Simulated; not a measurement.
Starting geometry of a relaxation of a model of amorphous IGZO (In6Ga12Zn6O33), as a machine-learned potential (CHGNet) left it. It is a model cell: composition and starting density were chosen by hand, and all elements were melted together.

```
CELL_PARAMETERS angstrom
      8.89183     0.00000     0.00000
      0.00000     8.89183     0.00000
      0.00000     0.00000     8.89183
ATOMIC_POSITIONS crystal
  In 0.56152 0.39667 0.23171
  In 0.29752 0.76064 0.04587
  In 0.03851 0.59583 0.38923
  In 0.42887 0.75046 0.39216
  In 0.99937 0.57163 0.77106
  In 0.20110 0.85420 0.69772
  Ga 0.12835 0.10891 0.98680
  Ga 0.82153 0.30133 0.89692
  Ga 0.67090 0.62042 0.99818
  Ga 0.20605 0.29680 0.26210
  Ga 0.30565 0.44183 0.93655
  Ga 0.57274 0.05463 0.12638
  Ga 0.32397 0.44946 0.54872
  Ga 0.68966 0.47056 0.57030
  Ga 0.49448 0.21664 0.78271
  Ga 0.88562 0.90859 0.95345
  Ga 0.73845 0.80653 0.27664
  Ga 0.07545 0.18459 0.64059
  Zn 0.84657 0.84297 0.57268
  Zn 0.54878 0.90419 0.79022
  Zn 0.11088 0.92382 0.30225
  Zn 0.39333 0.09949 0.46047
  Zn 0.72830 0.14846 0.54976
  Zn 0.87898 0.24064 0.24170
  O  0.02288 0.40758 0.26714
  O  0.20228 0.08302 0.77872
  O  0.53341 0.07455 0.63035
  O  0.48392 0.85578 0.17279
  O  0.17720 0.60149 0.58904
  O  0.85417 0.59327 0.57257
  O  0.09397 0.90037 0.03015
  O  0.64306 0.84962 0.45720
  O  0.97404 0.81627 0.75863
  O  0.71153 0.26162 0.09451
  O  0.07877 0.12493 0.22619
  O  0.46243 0.16877 0.26583
  O  0.36095 0.36970 0.74909
  O  0.67639 0.32022 0.73250
  O  0.22002 0.72093 0.26898
  O  0.92511 0.06537 0.55586
  O  0.48358 0.52001 0.02174
  O  0.50651 0.07712 0.93068
  O  0.71215 0.79646 0.89208
  O  0.83157 0.50822 0.93255
  O  0.22095 0.25646 0.49793
  O  0.50524 0.56663 0.54371
  O  0.16320 0.58534 0.94571
  O  0.34679 0.44747 0.32619
  O  0.27280 0.91869 0.48128
  O  0.98750 0.33810 0.74550
  O  0.92015 0.11549 0.92195
  O  0.71452 0.32752 0.41487
  O  0.69633 0.61296 0.20905
  O  0.93461 0.80399 0.36255
  O  0.77035 0.96354 0.14434
  O  0.24491 0.27595 0.04605
  O  0.37946 0.77611 0.82126
```

Method: PBE, scalar-relativistic without spin-orbit coupling (plane waves to 420 eV, PAW). Sampling: the zone centre alone; Fermi-Dirac width 0.02 eV; no spin polarisation. The cell may change its volume and shape.

Cut-offs for bonds: In-In 3.12 Å, In-Ga 2.90 Å, In-Zn 2.90 Å, In-O 2.50 Å, Ga-Ga 2.68 Å, Ga-Zn 2.68 Å, Ga-O 2.30 Å, Zn-Zn 2.68 Å, Zn-O 2.50 Å, O-O 1.58 Å. Two cations that share two anions don't count as bonded, nor two that share one unless they lie closer than In-In 3.04 Å, In-Ga 2.82 Å, In-Zn 2.82 Å, Ga-Ga 2.61 Å, Ga-Zn 2.61 Å, Zn-Zn 2.61 Å.

### Question
What does the relaxation do?

### Answer
The energy falls by 18 meV/atom in 21 steps, and the largest force component goes from 0.29 to 0.013 eV/Å. The calculation finished and met its thresholds. The volume changes by +4.6 %, to 735.0 Å³ (the energy change holds a step of up to some meV/atom where a fresh plane-wave basis is taken at the new cell). Stress components of up to 0.1 GPa stay. Mean coordination at one set of cut-offs (metal atoms count anions alone where O, N, F or Cl are present): In 5.33 to 5.00, Ga 4.50 to 4.33, Zn 4.33 to 4.33, O 3.39 to 3.27.

### Question
Which 12 atoms move most, and how (Å, apart from the cell's own change and a common shift)?

### Answer

```
atom     dx     dy     dz
----  -----  -----  -----
O40    0.02   0.64  -0.39
Zn19  -0.27  -0.48   0.15
O53    0.51   0.18  -0.04
Zn24   0.09  -0.03   0.42
O29   -0.08  -0.34  -0.23
In6   -0.17   0.36  -0.01
O34    0.34   0.13   0.10
Ga12  -0.16  -0.28   0.11
In1    0.04  -0.31  -0.12
O57   -0.16   0.25   0.01
O44   -0.06   0.05  -0.29
O50    0.17   0.06   0.24
```
